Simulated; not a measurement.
```xyz
36
Lattice="4.0642 0.0000 0.0000 0.0000 5.7418 0.0000 0.0000 0.0000 36.7561" Properties=species:S:1:pos:R:3 pbc="T T T"
Ge     0.0000     0.0582     0.1281
Ge     2.0321     1.4794    -0.0495
Ge     2.0321     2.7764     2.0691
Ge     0.0000     4.2149     2.0652
Ge     0.0000    -0.0693     4.0990
Ge     2.0321     1.3692     4.1169
Ge     2.0321     2.7978     6.1542
Ge     0.0000     4.2371     6.1426
Ge     0.0000    -0.0709     8.1836
Ge     2.0321     1.3686     8.1937
Ge     2.0321     2.7993    10.2329
Ge     0.0000     4.2393    10.2256
Ge     0.0000    -0.0713    12.2667
Ge     2.0321     1.3687    12.2734
Ge     2.0321     2.7996    14.3141
Ge     0.0000     4.2396    14.3075
Ge     0.0000    -0.0716    16.3480
Ge     2.0321     1.3684    16.3552
Ge     2.0321     2.7999    18.3973
Ge     0.0000     4.2395    18.3872
Ge     0.0000    -0.0731    20.4266
Ge     2.0321     1.3662    20.4383
Ge     2.0321     2.8016    22.4819
Ge     0.0000     4.2401    22.4640
Ge     0.0000    -0.0945    24.5118
Ge     2.0321     1.3440    24.5157
Ge     2.0321     2.9291    26.4527
Ge     0.0000     4.3502    26.6303
Zn     0.0000     0.1080    28.5540
Se     2.0321     1.6172    28.6161
Zn     2.0321     3.1223    30.6358
Se     0.0000     4.5412    30.6882
Zn     0.0000     0.2514    32.7011
Se     2.0321     1.6703    32.6487
Zn     2.0321     2.9788    34.7830
Se     0.0000     4.4881    34.7209
```

Level of theory: PBE (plane waves to 420 eV, PAW). No spin–orbit coupling; PBE gaps are too small against experiment. Its k-point mesh 8×6×1, Fermi–Dirac width 0.01 eV.

Problem. This cell holds two materials in layers. Name them, and give its gap.

Solution. A (110) superlattice of 14 layers of Ge and 4 of ZnSe (Ge in the diamond structure, ZnSe in zinc blende), in-plane lattice that of GaAs; the cell holds Ge28Zn4Se4; the substrate's cell, relaxed on its own mesh, departs from cubic by 0.1 %.
| Quantity | Result |
|---|---|
| strain of bulk Ge held on this lattice, in plane and along the normal | -0.24 and -0.34 %, then +0.22 % |
| PBE gap of the superlattice over the mesh and listed points off it | under 0.05 eV |
